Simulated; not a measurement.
Point defects in TaC

The parent structure is a 16-atom supercell of TaC in the rock salt structure (space group Fm-3m, No. 225; a = 4.476 Å) at its relaxed geometry.

One neutral defect a cell, atoms relaxed at fixed cell.

Level of theory: Kohn–Sham DFT with the PBE functional, run with PAW and 420 eV plane waves, no spin-orbit coupling.

For the base:

```
Property    Value
--------  -------
Pressure  0.0 GPa
```

Problem. The aim is a pressure between 52.7 GPa and 56.7 GPa. Which of these changes reaches it?
(A) Li interstitial (started 1.58 Å from the nearest host atom)
(B) Ta interstitial (started 1.58 Å from the nearest host atom)
(C) C vacancy
(D) Ta on a C site (antisite)

Solution. B, Ta interstitial (started 1.58 Å from the nearest host atom). It gives 54.6 GPa; Ta on a C site (antisite) gives 33.9 GPa; Li interstitial (started 1.58 Å from the nearest host atom) gives 15.0 GPa; C vacancy gives -3.9 GPa. Changes not listed may reach it too

In so small a cell the defect repeats every few ångströms: this is an ordered compound, not a dilute defect. The final runs are not spin-polarised. An odd electron count without spin: Ta9C7, LiTa8C8 and Ta9C8.
